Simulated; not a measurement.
Functionals compared on the (100) surface of NiAl in its 1x1 cell (cut with top plane Al, bottom plane Al), outermost plane spacing 1.45 Å in the ideal cut (one of several cuts of this face), with 1 Al a cell over the bulk's ratio, in the program (plane waves, PAW). The structure was relaxed with PBE; the other rows are single points on it. Cutoff 420 eV (500 eV for r2SCAN).

Set-up: 9 atoms, Al5Ni4, 11.6 Å thick at the start; mesh 13x13x1; 0.1 eV smearing; dipole correction on; all atoms relaxed; start symmetry kept, larger cells not searched; no spin (magnetic order not tried), no spin-orbit, no U. These notes are the PBE run's.

```tsv
functional	work function of the top face (eV)	rough cost of the single point
PBE	3.98	–
LDA	4.15	roughly 23 core-seconds
PBEsol	?	very roughly 20 core-seconds
RPBE	3.90	roughly 20 core-seconds
r2SCAN	3.98	very roughly 50 core-seconds
```

### Question
What belongs in the gaps?

### Answer

- PBEsol, work function of the top face (eV): 4.04

The program is a code for electronic structure.
